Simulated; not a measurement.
Molecular dynamics of KZnF3, 860 K

System: KZnF3 (cubic perovskite), cell K8Zn8F24, with the crystal as the starting point [in the run: it stayed crystalline; mean temperature 808 K (target 860 K); density 3.50 g/cm³, volume +15 % from the start crystal's; mean pressure -0.7 GPa against a target of 0].

These are PBE (plane waves, PAW) values and carry that method's errors.

| Quantity | Value |
|---|---|
| number of atoms | 40 |
| time step | 1.5 fs; target pressure 0 GPa |
| sampled time | 4.0 ps (NVE); in preparation the cell's shape was held |
| plane-wave cutoff | 420 eV |
| k-points | Γ only |
| Fermi-Dirac width | 0.074 eV |
| spin | not polarised; no spin-orbit coupling |

- mean temperature: 808 ± 1 K
- mean pressure: -0.67 ± 0.10 GPa
- volume per atom: 15.3 Å³
- density: 3.50 g/cm³
- first peak of g(F-F): 3.00 Å, height 3.2
- Zn-F-Zn angle: mean 164°, spread 8°, most frequent near 166°
- F-Zn-F angle: mean 105°, spread 32°, most frequent near 88°
- state: no diffusion is seen within 4.0 ps, and the crystal keeps its order
- mean vibrational (phonon) frequency: 5.8 THz
- list of vibrational (phonon) peaks (above a quarter of the tallest; of peaks within two resolution widths the taller alone): 2.6, 4.8, 6.6 THz (resolution 0.5 THz)
- Kohn-Sham gap at the supercell's Γ point, along the run: mean 3.12 eV, spread 0.19, from 2.48 to 3.55 eV

Preparation at the same level, by Langevin dynamics: warm 0.06 ps, from 1720 K down to 860 K; settle 0.97 ps at 860 K, volume free; hold 0.16 ps at 860 K. The cell wasn't fully relaxed to the target pressure: the run's mean is -0.7 GPa. A crystal that survives a few picoseconds in a small periodic cell needn't be the stable phase at this temperature. On the run's last frame a denser k-mesh moved the forces by 0.010 eV/Å rms, the static pressure by 0.02 GPa and the free energy by 1 meV/atom, which is about how far such values are converged in k-points; the plane-wave cutoff wasn't tested. Warnings of the run: stress scf threshold loose, symmetry auto disabled.

The run lasts picoseconds, in a cell of about a nanometre.
